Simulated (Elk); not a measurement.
Elk 10.2.4, DFT, PBE, spin-polarised, all-electron FP-LAPW, Elk's shipped species files: a generated cell (prototype structure at a guessed volume, not a measured phase) of NiTe (space group P6_3/mmc), 4 atoms, spin-polarised from a ferromagnetic start, ending non-magnetic. Basis and mesh were picked for this test and aren't claimed converged.

```json
{
 "cell": "4.18, 4.18, 5.83 Å; 90, 90, 120°",
 "task": "ground state",
 "xctype": "20",
 "spinpol": "true",
 "reducebf": "0.5",
 "swidth": "0.004 Hartree",
 "k mesh (ngridk)": "6×6×4",
 "maxscl": "100",
 "rgkmax": "7 (default)",
 "empty states an atom (nempty)": "4 (default)",
 "epspot (Hartree)": "1e-06 (default)",
 "epsengy (Hartree)": "0.0001 (default)",
 "k-points after symmetry (for each spin)": "21",
 "largest_matrix_size": "296",
 "valence_states": "96"
}
```

One run each.

All on 4 threads, 1 BLAS thread. Base settings, kept where nothing else is said: mixtype = 3 (default), mixsdb = 5 (default), broydpm = [0.4, 0.15] (default), tefvit = false (default) (beta0, autolinengy not set). The settings tried:
- mixtype = 0, beta0 = 0.3
- broydpm = [0.05, 0.15]
- mixsdb = 20
- broydpm = [0.7, 0.15]
- mixsdb = 2
- tefvit = true
- broydpm = [0.4, 0.01]
- the base settings
- mixtype = 1, beta0 = 0.01
- mixtype = 1, beta0 = 0.1
- broydpm = [0.1, 0.15]
- mixsdb = 3
- mixtype = 0, beta0 = 0.1
- broydpm = [0.2, 0.15]
- mixsdb = 12
- broydpm = [0.4, 0.5]
- autolinengy = true
- mixtype = 1, beta0 = 0.05 (default)
- mixsdb = 8

**Question.** Predict which of these converge in the fewest self-consistent loops.

**Answer.** Fewest self-consistent loops: broydpm = [0.7, 0.15] (19). Most among those that reach the base run's result: mixtype = 1, beta0 = 0.01 (67). No convergence: mixtype = 0, beta0 = 0.1 (without self-consistency in 100 loops); mixtype = 0, beta0 = 0.3 (without self-consistency in 100 loops); tefvit = true (without self-consistency in 100 loops). Converged, but to another result than the base run: mixtype = 1, beta0 = 0.05 (default) (off by energy 390000 meV/atom, site moment sizes under 0.001 μB; the energy is the higher one).

```json
[
 {"setting": "broydpm = [0.7, 0.15]", "self-consistent loops": "19", "end": "converged"},
 {"setting": "mixsdb = 3", "self-consistent loops": "25", "end": "converged"},
 {"setting": "mixsdb = 8", "self-consistent loops": "25", "end": "converged"},
 {"setting": "mixsdb = 12", "self-consistent loops": "25", "end": "converged"},
 {"setting": "mixsdb = 20", "self-consistent loops": "25", "end": "converged"},
 {"setting": "the base settings", "self-consistent loops": "26", "end": "converged"},
 {"setting": "mixsdb = 2", "self-consistent loops": "27", "end": "converged"},
 {"setting": "broydpm = [0.4, 0.5]", "self-consistent loops": "27", "end": "converged"},
 {"setting": "autolinengy = true", "self-consistent loops": "29", "end": "converged"},
 {"setting": "broydpm = [0.2, 0.15]", "self-consistent loops": "32", "end": "converged"},
 {"setting": "broydpm = [0.1, 0.15]", "self-consistent loops": "38", "end": "converged"},
 {"setting": "broydpm = [0.4, 0.01]", "self-consistent loops": "39", "end": "converged"},
 {"setting": "mixtype = 1, beta0 = 0.1", "self-consistent loops": "44", "end": "converged"},
 {"setting": "broydpm = [0.05, 0.15]", "self-consistent loops": "54", "end": "converged"},
 {"setting": "mixtype = 1, beta0 = 0.05 (default)", "self-consistent loops": "63", "end": "other result"},
 {"setting": "mixtype = 1, beta0 = 0.01", "self-consistent loops": "67", "end": "converged"},
 {"setting": "mixtype = 0, beta0 = 0.1", "self-consistent loops": "100", "end": "not converged"},
 {"setting": "mixtype = 0, beta0 = 0.3", "self-consistent loops": "100", "end": "not converged"},
 {"setting": "tefvit = true", "self-consistent loops": "100", "end": "not converged"}
]
```

An iteration's cost differs between solvers, so these counts don't give the time.
